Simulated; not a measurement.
Base system: Mg₂Ge in the anti-fluorite structure (space group Fm-3m, No. 225; a = 6.367 Å). Axes: x, y, z lie along the cube axes.

Level of theory: plane-wave PAW DFT at the r2SCAN level (unnamed code 500 eV), spin-orbit coupling left out.

Before the change:

| Item | Value |
|---|---|
| Smallest direct gap | 1.67 eV |
| Valley order | X along ⟨100⟩ 0.44 eV; L along ⟨111⟩ 1.56 eV; Γ 1.67 eV |

One thing is altered: uniaxial stress, 3 GPa tension along z; all other stress components relax to zero.

What does the calculation give for the smallest direct gap, secant Young's modulus along z and valley order after the change?

The smallest direct gap drops by 0.17 eV, from 1.67 eV to 1.50 eV; the secant Young's modulus along z amounts to 110 GPa; the valley order (the lowest conduction-band minima on the path, energy above the VBM, named in the base's zone) goes from X along ⟨100⟩ 0.44 eV; L along ⟨111⟩ 1.56 eV; Γ 1.67 eV to X along [100] 0.36 eV; X along [001] 0.50 eV; L along [1-11] 1.39 eV; Γ 1.50 eV.

Load acts through the strain it causes; cell and atoms are relaxed under it. Beyond what the load breaks, stability against distortions was not tested.
